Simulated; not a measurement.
Consider a periodic stack without vacuum, rock-salt TaN (1 1 0) on tetragonal HfO2 (1 0 0), one O vacancy in the third substrate plane from each interface (film strained to the substrate, started from cuts of the bulks and a machine-learned relaxation; slabs Hf24O46 and N24Ta24, which can lie off the formulas): substrate slab Hf24O46, film N24Ta24, surface cells [[1, -1], [3, 0]] and [[0, -2], [2, -2]], film strained by -0.1 and +3.2 %, outermost planes HfO/HfO and NTa/NTa as cut, which need not be the usual terminations and can put a slab off its formula. Its start:

```xyz
118
Lattice="6.3798 0.0000 0.0128 6.1090 8.9220 0.0379 0.3913 0.5698 25.0551" Properties=species:S:1:pos:R:3 pbc="T T T"
Hf     5.1150     2.6584     1.0726
Hf     7.4462     5.7943     1.4389
Hf     9.0022     8.8238     0.9543
Hf     6.1124     8.6820     2.8105
Hf     1.8507     2.7706     2.7737
Hf     4.2627     5.8483     2.6938
O      5.0271     0.6220     1.4280
O      6.9451     3.6286     1.4642
O      9.3404     6.9036     1.5492
O      3.0134     2.1714     1.2401
O      5.3346     5.7331     0.9221
O      7.0741     7.9187     1.2114
O      6.3689     1.7551     3.4521
O      8.7817     4.8089     2.8162
O     10.7278     7.9008     3.6098
O      4.6917     3.7475     2.8154
O      6.4513     6.3392     3.1626
O      2.1612     0.3913     2.9083
Hf     5.2469     3.0941     4.6530
Hf     7.0590     5.8725     5.0657
Hf     9.1053     8.7021     4.7001
Hf     6.1873     8.8864     6.6795
Hf     2.1189     2.7657     6.3041
Hf     3.8907     6.1107     6.5762
O      7.2108     3.8282     4.7172
O      8.9160     6.6863     5.0653
O      3.0845     2.1650     4.5159
O      4.9003     5.2718     4.9129
O      6.9007     8.2620     4.8775
O      6.4213     2.0022     6.4457
O      8.3883     4.8120     6.7695
O     10.6467     8.2003     6.4140
O      4.1960     3.2821     6.4285
O      6.2612     6.5575     6.8607
O      2.3080     0.5897     6.5106
Hf     4.9720     2.9499     8.2698
Hf     7.3120     5.6267     8.4369
Hf     9.1334     8.9904     8.4976
Hf     5.7805     8.5725    10.1314
Hf     2.1155     2.9595    10.2742
Hf     4.1069     5.7370    10.1472
O      5.0045     0.9210     8.6248
O      6.8480     3.6310     8.8534
O      8.9073     6.9251     8.0617
O      2.7533     2.3869     8.3056
O      4.5966     5.0985     8.2771
O      7.0252     8.6927     8.5379
O      8.5255     5.1524    10.2070
O     10.2970     7.7652     9.9869
O      4.2136     3.4000    10.2198
O      6.1966     6.4471    10.0065
O      2.4341     0.8739    10.3324
Hf     4.9620     3.1453    12.3573
Hf     7.2302     5.8156    12.1382
Hf     9.1571     8.9260    12.1852
Hf     5.9863     8.8443    13.3903
Hf     1.5766     2.7544    13.9188
Hf     3.9819     6.0758    13.8357
O      5.0661     0.7048    11.6712
O      6.9455     3.6184    11.6564
O      9.1193     6.8764    12.2379
O      2.9770     2.5275    12.2788
O      4.8777     5.2225    11.9357
O      7.0222     8.1416    11.6922
O      6.0822     2.0210    13.6257
O      8.3503     4.8570    13.5280
O     10.4127     8.3898    13.9654
O      4.5361     4.1053    14.1353
O      6.0316     6.7155    13.5425
O      1.8464     0.6309    13.5982
N      4.3288     1.8465    16.1965
N      7.6617     2.1592    15.9821
N      7.3303     6.4993    16.3137
N     10.4568     6.3274    15.9456
N      5.7371     4.2997    17.8179
N      9.1092     4.2936    17.6714
N      8.9456     8.7395    17.7443
N     11.9985     8.7377    17.7179
N      7.4757     1.8325    19.2050
N      4.3456     1.7874    19.1232
N     10.5256     6.2557    19.2381
N      7.3144     6.2913    19.2311
N      8.9504     4.2849    20.7966
N      5.8131     4.2674    20.7206
N     12.0858     8.7084    20.7769
N      8.8513     8.7134    20.7342
N      4.2503     1.7814    22.1904
N      7.5064     1.7922    22.0773
N      7.2142     6.2566    22.3037
N     10.6062     6.2421    22.2869
N      5.6289     3.8995    24.1054
N      8.9486     4.1756    23.6335
N      8.9937     8.7897    23.9526
N     12.0544     8.5184    23.7180
Ta     5.9652     2.0301    17.5255
Ta     2.7035     2.0506    17.5648
Ta     8.9817     6.5208    17.5951
Ta     5.6489     6.5397    17.5443
Ta     4.3586     4.0089    16.2507
Ta     7.3684     4.3333    16.4817
Ta     7.3030     8.6928    16.4589
Ta    10.4610     8.5977    16.2588
Ta     2.7504     2.0484    20.6182
Ta     5.8409     2.0197    20.6538
Ta     5.7229     6.5199    20.7178
Ta     8.9134     6.4635    20.7189
Ta     7.4408     4.0917    19.2622
Ta     4.1712     4.0270    19.2745
Ta    10.4833     8.4786    19.2881
Ta     7.2713     8.4959    19.2622
Ta     5.9171     1.7829    23.4822
Ta     2.5792     2.0612    23.5148
Ta     8.9191     6.3910    23.5361
Ta     5.6939     6.3557    23.8250
Ta     4.2622     4.0529    22.3785
Ta     7.2468     4.0699    22.4039
Ta     7.3295     8.4656    22.4277
Ta    10.4317     8.4726    22.3876
```

The start was prepared with a machine-learned potential, and the result is one local minimum, with the in-plane cell held and forces under 0.04 eV/Å; the film can end far from its bulk form.

All values below come from PBE (plane waves to 420 eV, PAW). Scalar-relativistic, without spin–orbit coupling; the runs are not spin-polarised; PBE gaps are too small against experiment. Its k-point mesh 5×3×1, Fermi–Dirac width 0.05 eV.

Problem. Predict the relaxed interface.

Solution. 
| Quantity | Value |
|---|---|
| interface area | 56.9 Å² |
| period | 24.55 Å |
| heights between the nearest atoms of the two slabs at the two interfaces | 1.38 and 1.29 Å |
| Hf–Ta contacts across the interfaces within 1.22 times the sum of covalent radii | 32, mean 3.54 Å |
| O–Ta contacts across the interfaces within 1.22 times the sum of covalent radii | 8, mean 2.18 Å |
| Hf–N contacts across the interfaces within 1.22 times the sum of covalent radii | 6, mean 2.19 Å |
